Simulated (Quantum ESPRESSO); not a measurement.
## A self-consistent single point of VTl3Se2S2 (Fmm2, 8 atoms in the cell) with Quantum ESPRESSO

Method of the run: LDA (PW92), PseudoDojo standard norm-conserving (LDA) pseudopotentials (plane waves; Quantum ESPRESSO).

The input file:

```fortran
&control
    calculation = 'scf',
    prefix = 'run',
    outdir = './work',
    pseudo_dir = './',
    tprnfor = .true.,
    tstress = .true.,
/
&system
    ibrav = 0,
    nat = 8,
    ntyp = 4,
    ecutwfc = 90,
    occupations = 'fixed',
    nbnd = 56,
/
&electrons
    conv_thr = 1e-10,
/
ATOMIC_SPECIES
V     50.9415  V.upf
Tl   204.3800  Tl.upf
Se    78.9710  Se.upf
S     32.0600  S.upf
CELL_PARAMETERS angstrom
   0.0000000000     5.5383000000     3.9039900000
   5.4964450000     0.0000000000     3.9039900000
   5.4964450000     5.5383000000     0.0000000000
ATOMIC_POSITIONS angstrom
V     5.4964450000    5.5383000000    0.0456766830
Tl    2.7482225000    2.7691500000    0.0422411718
Tl    8.2446675000    8.3074500000    3.9462311718
Tl    5.4964450000    5.5383000000    3.8672924940
Se    5.4964450000    9.1982301720    2.5874864922
Se    5.4964450000    1.8783698280    2.5874864922
S     7.2638818542    5.5383000000    1.2698117874
S     3.7290081458    5.5383000000    1.2698117874
K_POINTS automatic
3 3 3  0 0 0
```

Output, abridged:

```
     Message from routine setup:
     using ibrav=0 with symmetry is DISCOURAGED, use correct ibrav instead
     G-vector sticks info
     --------------------
     sticks:   dense  smooth     PW     G-vecs:    dense   smooth      PW
     Sum        4401    4401   1209               184969   184969   26531

     bravais-lattice index     =            0
     lattice parameter (alat)  =      12.8047  a.u.
     unit-cell volume          =    1603.9605 (a.u.)^3
     number of atoms/cell      =            8
     number of atomic types    =            4
     number of electrons       =        96.00
     number of Kohn-Sham states=           56
     kinetic-energy cutoff     =      90.0000  Ry
     charge density cutoff     =     360.0000  Ry
     scf convergence threshold =      1.0E-10
     mixing beta               =       0.7000
     number of iterations used =            8  plain     mixing
     Exchange-correlation= SLA  PW   NOGX NOGC
                           (   1   4   0   0   0   0   0)

     crystal axes: (cart. coord. in units of alat)
               a(1) = (   0.000000   0.817343   0.576151 )
               a(2) = (   0.811166   0.000000   0.576151 )
               a(3) = (   0.811166   0.817343   0.000000 )

     reciprocal axes: (cart. coord. in units 2 pi/alat)
               b(1) = ( -0.616397  0.611738  0.867828 )
               b(2) = (  0.616397 -0.611738  0.867828 )
               b(3) = (  0.616397  0.611738 -0.867828 )

     ./V.upf
     Pseudo is Norm-conserving + core correction, Zval = 13.0
     Using radial grid of 1518 points,  6 beta functions with:

     ./Tl.upf
     Pseudo is Norm-conserving + core correction, Zval = 13.0
     Using radial grid of 1936 points,  6 beta functions with:

     ./Se.upf
     Pseudo is Norm-conserving + core correction, Zval = 16.0
     Using radial grid of 1198 points,  6 beta functions with:

     ./S.upf
     Pseudo is Norm-conserving + core correction, Zval =  6.0
     Using radial grid of 1132 points,  6 beta functions with:

     atomic species   valence    mass     pseudopotential
     V                13.00    50.94150     V ( 1.00)
     Tl               13.00   204.38000     Tl( 1.00)
     Se               16.00    78.97100     Se( 1.00)
     S                 6.00    32.06000     S ( 1.00)

      4 Sym. Ops. (no inversion) found

   Cartesian axes

     site n.     atom                  positions (alat units)
         1        V      tau(   1) = (   0.8111661   0.8173430   0.0067410  )
         2        Tl     tau(   2) = (   0.4055830   0.4086715   0.0062340  )
         3        Tl     tau(   3) = (   1.2167491   1.2260145   0.5823853  )
         4        Tl     tau(   4) = (   0.8111661   0.8173430   0.5707355  )
         5        Se     tau(   5) = (   0.8111661   1.3574760   0.3818616  )
         6        Se     tau(   6) = (   0.8111661   0.2772101   0.3818616  )
         7        S      tau(   7) = (   1.0720046   0.8173430   0.1873990  )
         8        S      tau(   8) = (   0.5503275   0.8173430   0.1873990  )

     number of k points=     8
                       cart. coord. in units 2pi/alat
        k(    1) = (   0.0000000   0.0000000   0.0000000), wk =   0.0740741
        k(    2) = (   0.2054655   0.2039128  -0.2892758), wk =   0.5925926
        k(    3) = (   0.4109311   0.0000000   0.0000000), wk =   0.1481481
        k(    4) = (  -0.0000000  -0.4078255   0.5785517), wk =   0.2962963
        k(    5) = (   0.0000000   0.4078255   0.0000000), wk =   0.1481481
        k(    6) = (  -0.4109311  -0.0000000   0.5785517), wk =   0.2962963
        k(    7) = (   0.0000000   0.0000000   0.5785517), wk =   0.1481481
        k(    8) = (  -0.2054655  -0.2039128   0.8678275), wk =   0.2962963

     Dense  grid:   184969 G-vectors     FFT dimensions: (  80,  80,  90)

     Initial potential from superposition of free atoms

     starting charge      95.9883, renormalised to      96.0000

     Self-consistent Calculation

     iteration #  1     ecut=    90.00 Ry     beta= 0.70
     Davidson diagonalization with overlap
     ethr =  1.00E-02,  avg # of iterations =  2.0

     Threshold (ethr) on eigenvalues was too large:
     Diagonalizing with lowered threshold

     Davidson diagonalization with overlap
     ethr =  5.55E-04,  avg # of iterations =  2.0

     total energy              =   -1040.49162404 Ry
     estimated scf accuracy    <       0.58197744 Ry

     iteration #  2     ecut=    90.00 Ry     beta= 0.70
     Davidson diagonalization with overlap
     ethr =  6.06E-04,  avg # of iterations =  8.6

     total energy              =   -1040.21214293 Ry
     estimated scf accuracy    <       4.26784707 Ry

     iteration #  3     ecut=    90.00 Ry     beta= 0.70
     Davidson diagonalization with overlap
     ethr =  6.06E-04,  avg # of iterations =  9.4

     total energy              =   -1040.64116835 Ry
     estimated scf accuracy    <       1.23845814 Ry

   [... 9 blocks of this kind left out ...]

     iteration # 13     ecut=    90.00 Ry     beta= 0.70
     Davidson diagonalization with overlap
     ethr =  3.97E-12,  avg # of iterations =  3.5

     total energy              =   -1040.80099106 Ry
     estimated scf accuracy    <          1.3E-10 Ry

     iteration # 14     ecut=    90.00 Ry     beta= 0.70
     Davidson diagonalization with overlap
     ethr =  1.39E-13,  avg # of iterations =  4.0

     End of self-consistent calculation

          k = 0.0000 0.0000 0.0000 ( 23159 PWs)   bands (ev):

   -57.8468 -41.0450 -41.0437 -41.0386 -41.0386 -41.0379 -41.0376 -41.0315
   -41.0310 -41.0272 -41.0271 -32.0636 -32.0408 -32.0195  -6.5402  -5.9638
    -5.7919  -5.6649  -4.7925  -4.7890  -4.6517  -4.6488  -4.6436  -4.6184
    -4.6169  -4.6168  -4.6123  -4.5743  -4.5719  -4.5532  -4.4990  -4.4978
    -4.4955   0.5456   0.9384   0.9477   2.9689   3.0608   3.1656   3.3333
     3.5424   3.6042   3.6354   3.7065   3.8186   3.9790   4.5040   4.5550
     7.5921   7.6236   7.7815   7.8524   7.8787   9.0167   9.2385   9.3170

          k = 0.2055 0.2039-0.2893 ( 23131 PWs)   bands (ev):

   -57.8468 -41.0450 -41.0437 -41.0386 -41.0386 -41.0379 -41.0376 -41.0315
   -41.0310 -41.0272 -41.0271 -32.0636 -32.0408 -32.0195  -6.3911  -6.0007
    -5.8226  -5.6874  -4.7786  -4.7348  -4.6920  -4.6715  -4.6597  -4.6284
    -4.6268  -4.6193  -4.6161  -4.6140  -4.5858  -4.5802  -4.5090  -4.4992
    -4.4491   0.2466   0.4931   0.8941   2.7556   2.8409   3.3031   3.3649
     3.6170   3.7564   4.0575   4.1598   4.3212   4.6553   4.8391   5.0026
     7.0627   7.3050   7.6280   7.9759   8.2516   8.6446   8.8317   9.1305

   [... 6 blocks of this kind left out ...]

     highest occupied, lowest unoccupied level (ev):     5.2515    7.0576

!    total energy              =   -1040.80099106 Ry
     estimated scf accuracy    <          2.7E-11 Ry

     The total energy is the sum of the following terms:
     one-electron contribution =    -556.21986122 Ry
     hartree contribution      =     315.60163346 Ry
     xc contribution           =    -243.91065382 Ry
     ewald contribution        =    -556.27210948 Ry

     convergence has been achieved in  14 iterations

     Forces acting on atoms (cartesian axes, Ry/au):

     atom    1 type  1   force =     0.00000000    0.00000000   -0.00994240
     atom    2 type  2   force =     0.00000000    0.00000000    0.00263893
     atom    3 type  2   force =     0.00000000    0.00000000    0.00263893
     atom    4 type  2   force =     0.00000000    0.00000000   -0.00115838
     atom    5 type  3   force =     0.00000000    0.01420541    0.01092507
     atom    6 type  3   force =     0.00000000   -0.01420541    0.01092507
     atom    7 type  4   force =    -0.01271594   -0.00000000   -0.00801360
     atom    8 type  4   force =     0.01271594    0.00000000   -0.00801360

     Total force =     0.034760     Total SCF correction =     0.000021

          total   stress  (Ry/bohr**3)                   (kbar)     P=      -41.84
  -0.00027405   0.00000000   0.00000000          -40.31        0.00        0.00
  -0.00000000  -0.00029361  -0.00000000           -0.00      -43.19       -0.00
   0.00000000   0.00000000  -0.00028570            0.00        0.00      -42.03

   JOB DONE.
```

The run converged in 14 iterations.

The starting cell comes from a database of computed structures (which also holds hypothetical and non-ambient phases and stackings), without a prior relaxation at this level. Spin-orbit coupling is off. With a pressure of about -4 GPa the cell is away from its equilibrium volume at this level.

Cost on one core of a shared machine: roughly 7 min.
